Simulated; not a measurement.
Base system: ZrS2 in the CdI2 type structure (space group P-3m1, No. 164; a = 3.635 Å, c = 5.720 Å; layered, stacked along the Cartesian z axis). Axes: x lies along a and z along c of the hexagonal cell.

The values are results of PBE-D3(BJ), scalar-relativistic without spin-orbit coupling, earlier PAW set, not measurements.

Base values:

* **Band gap**: 0.66 eV
* **Valence-band top at Γ**: 0.00, -0.24, -0.24 eV

Perturbation: uniaxial strain ε_yy = +1.29 %, all other strain components held at zero, atoms relaxed at fixed cell.

**Question.** Predict the new band gap.

**Answer.** The band gap grows by 0.03 eV (0.66 eV → 0.69 eV).

**Question.** What does the calculation give for the energy relative to the base after the change?

**Answer.** The energy rises by 1.5 meV/atom.

**Question.** Predict the new valence-band top at Γ.

**Answer.** The valence-band top at Γ (three highest levels, from the VBM) becomes 0.00, -0.24, -0.31 eV (base: 0.00, -0.24, -0.24 eV).

Semilocal Kohn–Sham gaps tend to fall short of experiment. Whether these cells are dynamically stable was not tested.
